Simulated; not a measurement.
Output of an unnamed-code run (abridged):

```
WARN dft: RAYON_NUM_THREADS=1 ignored (pool sized by the plan → 1); use --threads N
basis.fft_grid_basis auto: the FFT boxes are laid along the combinations [[1, 0, -1], [0, 1, -1], [0, 0, 1]] of the cell's own vectors, 4.278, 4.278 and 7.687 …
Pseudopotentials: kind: paw
Pseudopotential: K, paw, valence charge 9
Pseudopotential: La, paw, valence charge 11
Pseudopotential: S, paw, valence charge 6
Crystal: 4 atoms, lattice volume = 115.398 Å³
Basis set: ecut = 420 eV, 2233 PW (Γ), FFT grids on a1−a3, a2−a3, a3
Bands: 20, of which v1, the nominal top of the filled ones, is band 16 counted from 1 (15 counted from 0)
Symmetry: 12 space group operations
Space group: R-3m (ITA 166), of the structure as read, at distance tolerance 4.9e-5 Å
k-points: 44 of 343
PAW frozen core: K, regenerated for the run's functional, and the local potential with it
PAW frozen core: La, regenerated for the run's functional, and the local potential with it
PAW frozen core: S, regenerated for the run's functional, and the local potential with it
Initial density: superposition of atomic densities (neutral atoms: chi_scale 0, normalization atom), corrected by the library's trained network
Initial wavefunctions: pseudopotential atomic-orbital guess
Eigensolver: davidson
Functional: x = slater, c = lda
SCF iter   1: F=—  HF=-9319.192615 eV  |F-HF|=—  |Δ(HF+E_count)|=         —  Δρ=6.09e-3  dr2=5.72e-2  ethr=1.77e-3  ⟨swp⟩=5.6  Hψ=4313  notcnv=0
all-band conjugate gradients solve this SCF's bands
preconditioner: auto → Resta (q_TF=auto, 2.203 Å⁻¹)
SCF iter   2: F=—  HF=-9319.179168 eV  |F-HF|=—  |Δ(HF+E_count)|=   1.34e-2  Δρ=2.70e-3  dr2=6.56e-3  ethr=1.79e-4  ⟨swp⟩=3.1  Hψ=1873  notcnv=0
SCF iter   3: F=—  HF=-9319.177681 eV  |F-HF|=—  |Δ(HF+E_count)|=   1.49e-3  Δρ=1.16e-3  dr2=1.42e-3  ethr=2.05e-5  ⟨swp⟩=2.3  Hψ=1722  notcnv=0
SCF iter   4: F=—  HF=-9319.177399 eV  |F-HF|=—  |Δ(HF+E_count)|=   2.82e-4  Δρ=1.35e-4  dr2=2.24e-5  ethr=4.43e-6  ⟨swp⟩=2.5  Hψ=1183  notcnv=0
SCF iter   5: F=—  HF=-9319.177413 eV  |F-HF|=—  |Δ(HF+E_count)|=   1.40e-5  Δρ=3.77e-5  dr2=1.81e-6  ethr=7.01e-8  ⟨swp⟩=2.1  Hψ=1188  notcnv=0
SCF iter   6: F=-9319.177414 eV  HF=-9319.177414 eV  |F-HF|=1.60e-8  |Δ(HF+E_count)|=   1.18e-6  Δρ=6.21e-6  dr2=7.04e-8  ethr=3.13e-10  ⟨swp⟩=4.2  Hψ=4469  notcnv=0
SCF 1 converged in 6 iterations: F = -9319.177414 eV  dr2 = 7.04e-8
SCF converged after 6 iterations
Free energy (F): -9319.177414 eV
Harris-Foulkes:  -9319.177414 eV  (|F-HF|=1.60e-8)
Internal energy: -9319.177414 eV  (E = F + TS)
E sigma→0 (E₀):  -9319.177414 eV
Fermi energy:    6.143248 eV
--- Per-component energies (eV) ---
  E_band       = -173.970659
  E_kinetic    = 659.247747
  E_local      = -1227.561363  (includes V_loc(G=0)·N_el)
  E_nonlocal   = 174.423779
  E_hartree    = 408.309105
  E_xc         = -464.228115
  E_vxc        = -486.901321  (∫ρ·V_xc dr)
  E_paw        = -7125.146361  (= ΣΔE_a)
  E_vpaw       = -109.798917  (= ΣTr[D̂ρ^β])
  E_aug_tail   = 0.000000  (compensation charges beyond the density's cutoff)
  E_ewald      = -1745.108819
  E_core_change = 0.886611  (= ΣΔE_core)
  E_smearing   = -0.000000  (= −TS)
  E_closure    = -0.000000  (closes the sum)
  Σ components = -9319.177414   (vs F -9319.177414, Δ=0.00e0)
--- Forces (eV/Å), atoms counted from 1 ---
  atom   1  K      0.00000000     0.00000000     0.00000000
  atom   2  La     0.00000000     0.00000000     0.00000000
  atom   3  S      0.00000000    -0.00000000    -0.19228587
  atom   4  S      0.00000000     0.00000000     0.19228587
  max |Σ_I F_I| component: 1.33e-31 eV/Å
--- Stress (GPa, compression-positive) ---
       -2.888461       0.000000       0.000000
        0.000000      -2.888461       0.000000
        0.000000       0.000000      -2.683397
  P = ⅓ Tr σ = -2.8201 GPa (-28.201 kbar)
  The stress holds the Pulay correction. Without it, at fixed plane waves, as pw.x and ABINIT print it: P = -2.8259 GPa
--- Band table (eV; the first three rows and the last of 44) ---
  k-point 0: bands = ["-26.0259", "-23.3614", "-10.0346", "-9.5574", "-9.5574", "-7.1510", "-7.0253", "-7.0253", "-5.6822", "-4.6653", "2.6444", "3.4838", "3.4838", "4.7071", "4.8874", "4.8874", "8.4338", "8.5608", "8.5608", "8.6456"]
  k-point 1: bands = ["-26.0196", "-23.3593", "-9.9905", "-9.6998", "-9.5781", "-7.1410", "-7.0748", "-7.0326", "-5.4811", "-4.7876", "2.8570", "3.4686", "3.5707", "4.3554", "4.7692", "4.7732", "8.1522", "8.5332", "8.5939", "8.6583"]
  k-point 2: bands = ["-26.0053", "-23.3546", "-10.0033", "-9.8664", "-9.6241", "-7.1785", "-7.1063", "-7.0489", "-5.2135", "-4.9204", "3.1281", "3.4619", "3.7148", "3.8223", "4.6041", "4.7109", "7.9689", "8.5027", "8.5139", "8.6471"]
  k-point 43: bands = ["-26.0196", "-23.3594", "-9.9840", "-9.7012", "-9.5781", "-7.1934", "-7.0676", "-7.0326", "-5.3082", "-4.9234", "3.1644", "3.2894", "3.6106", "4.3787", "4.4838", "4.6976", "8.0165", "8.5440", "8.5584", "8.6672"]
```

The structure:

```xyz
4
Lattice="2.1392 1.2351 7.2794 -2.1392 1.2351 7.2794 0.0000 -2.4702 7.2794" Properties=species:S:1:pos:R:3 pbc="T T T"
K      0.0000     0.0000    10.9191
La     0.0000     0.0000     0.0000
S      0.0000     0.0000    16.0888
S      0.0000     0.0000     5.7494
```

Q: Reconstruct the input of this run.

A: Other spellings and defaults could give the same log, and not every line can be read from it. The input that was run (DFT, LDA (PW92), plane waves, default PAW files made with PBE):

Unnamed-code input:
```yaml
# KLaS2
crystal:
  lattice:
    - [2.13922300, 1.23508100, 7.27939300]
    - [-2.13922300, 1.23508100, 7.27939300]
    - [0.00000000, -2.47016200, 7.27939300]
  atoms:
    - { symbol: K, position_ang: [0.00000000, 0.00000000, 10.91908950] }
    - { symbol: La, position_ang: [0.00000000, 0.00000000, 0.00000000] }
    - { symbol: S, position_ang: [0.00000000, 0.00000000, 16.08875426] }
    - { symbol: S, position_ang: [-0.00000000, -0.00000000, 5.74942474] }
basis:
  ecutwfc: 420.0
kpoints:
  mp_grid: { grid: [7, 7, 7] }
hamiltonian:
  xc: lda
  pseudopotentials: { kind: paw }
scf:
  occupations: { method: fermi_dirac, width: 0.02 }
output:
  forces: true
  eigenvalues: true
  stress: true
```

The starting cell comes from a database of computed structures (which also holds hypothetical and non-ambient phases and stackings), without a prior relaxation at this level. Its lattice was rescaled by up to half a per cent. The unnamed code's pressure includes its estimate of the finite-basis (Pulay) stress.

The unnamed code is a quantum-chemistry and plane-wave program.
